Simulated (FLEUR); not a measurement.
# How far to go with the k-point mesh: AlN (R3m, 2 atoms in the cell)

```xyz
2
Lattice="0.0000 2.2010 2.2010 2.2010 0.0000 2.2010 2.2010 2.2010 0.0000" Properties=species:S:1:pos:R:3 pbc="T T T"
Al     0.0289     0.0289     0.0289
N      1.1005     1.1005     1.1005
```

Level of theory: PBEsol, all-electron FLAPW (FLEUR), scalar-relativistic valence.

Base settings: Kmax = 4.7 1/bohr; GmaxXC = 14.1 1/bohr; xcFunctional = PBEs; jspins = 1; l_soc = F; mode = hist; fermiSmearingEnergy = 0.00183747 Htr; mesh (inpgen div1-3) = 4 4 4; inpgen gamma flag = true; Gmax = 14.1 1/bohr.

Moved along: kpt_gamma.

The second cell is the first with its lattice scaled by 0.98.

Only quantities that move along the ladder and can be compared are tabulated.

Core times come from one kind of shared machine, to one figure; runs under 30 s give none.

The starting cell has typed, rounded lattice constants, without a prior relaxation at this level. Its lattice was rescaled by up to half a per cent. One atom was moved a little off its site on purpose. Values depend on the basis (sphere radii, cutoffs, local orbitals), which need not be converged.

| kpt_div | free energy less the last step's (meV/atom) | energy of the compressed cell less the first (meV/atom) | gap on the mesh (eV) | core time / last (rough) |
|---|---|---|---|---|
| 2 2 2 | 737.84 | 31.38 | 2.624 | – |
| 3 3 3 | 102.57 | 19.14 | 3.796 | – |
| 4 4 4 | 18.78 | 17.41 | 3.088 | – |
| 5 5 5 | 4.62 | 15.76 | 3.682 | – |
| 7 7 7 | 0.22 | 16.07 | 3.414 | 0.05 |
| 9 9 9 | -0.05 | 16.17 | 3.299 | 0.1 |
| 11 11 11 | -0.08 | 16.15 | 3.240 | 0.2 |
| 14 14 14 | -0.03 | 16.12 | 3.118 | 0.2 |
| 15 15 15 | -0.02 | 16.11 | 3.184 | 0.3 |
| 18 18 18 | 0.00 | 16.14 | 3.118 | 0.6 |
| 23 23 23 | 0.00 | 16.11 | 3.146 | 1 |

Coarsest kpt_div that holds the energy of the compressed cell less the first within 0.2 meV/atom of the last step, with all finer ones: 7 7 7, at about 0.05 of the last step's time; the step before is off by 0.35 meV/atom.

Coarsest kpt_div that holds the free energy within 1 meV/atom of the last step, with all finer ones: 7 7 7, at about 0.05 of the last step's time; the step before is off by 4.6 meV/atom.

The energy difference between the two cells stays within 1 meV/atom of the last step's from 5 5 5 on, the total only from 7 7 7 on: much of the error is common to both cells and cancels.

The gap on the mesh jumps up and down from mesh to mesh; it is no smooth measure of convergence.
